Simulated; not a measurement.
Relaxation of the atoms of a (110) slab of CdS (cut from a parent of space group no. 216; 16 atoms in the cell) at several settings

```yaml
crystal:
  lattice:
    - [5.84589, 0.00000, 0.00000]
    - [0.00000, 8.26733, 0.00000]
    - [0.00000, 0.00000, 18.24300]
  atoms:
    - { symbol: Cd, position: [0.00000, 0.62500, 0.44296] }
    - { symbol: Cd, position: [0.50000, 0.37500, 0.32889] }
    - { symbol: Cd, position: [0.50000, 0.87500, 0.32889] }
    - { symbol: Cd, position: [0.00000, 0.12500, 0.44296] }
    - { symbol: Cd, position: [0.00000, 0.12500, 0.67111] }
    - { symbol: Cd, position: [0.50000, 0.87500, 0.55704] }
    - { symbol: Cd, position: [0.50000, 0.37500, 0.55704] }
    - { symbol: Cd, position: [0.00000, 0.62500, 0.67111] }
    - { symbol: S, position: [0.25000, 0.62500, 0.32889] }
    - { symbol: S, position: [0.75000, 0.87500, 0.44296] }
    - { symbol: S, position: [0.75000, 0.37500, 0.44296] }
    - { symbol: S, position: [0.25000, 0.12500, 0.32889] }
    - { symbol: S, position: [0.25000, 0.12500, 0.55704] }
    - { symbol: S, position: [0.75000, 0.37500, 0.67111] }
    - { symbol: S, position: [0.75000, 0.87500, 0.67111] }
    - { symbol: S, position: [0.25000, 0.62500, 0.55704] }
```

Base: the program with PBE, PAW files. Its settings: basis.ecutwfc = 420 eV; kpoints.mp_grid.grid = 3 2 1; hamiltonian.xc = pbe; hamiltonian.pseudopotentials = {kind: paw} (the program's default PAW files); scf.occupations.method = cold; scf.occupations.width = 0.136 eV; efield.axis = 3; efield.dipole_correction = true.

Each line gives the change from the base single point and the result:

- relax: default → atoms: largest force (vector length) 0.008 eV/Å; relaxation steps 7; free energy against the base single point -89.4 meV/atom.
- atoms moved at random; scf.convergence.dr2_threshold: default (1e-07 eV) → 0.001 eV; relax: default → atoms; relax.f_tol: default → 0.03 eV/Å: largest force (vector length) 0.025 eV/Å; relaxation steps 5; free energy against the base single point -89.3 meV/atom.
- atoms moved at random; relax: default → atoms; relax.f_tol: default → 0.1 eV/Å: largest force (vector length) 0.064 eV/Å; relaxation steps 5; free energy against the base single point -89.0 meV/atom.

The starting cell comes from a database of computed structures (which also holds hypothetical and non-ambient phases and stackings), without a prior relaxation at this level. The slab is cut from that crystal, and its faces are unrelaxed in the base single point only. Its lattice was rescaled in the plane by a random factor within 2.5 % of one. Spin polarisation is off, though cut faces can carry moments; a gap of a slab can lie between surface states. In the base run, forces exceed 1 eV/Å.

Keys are those of the program.
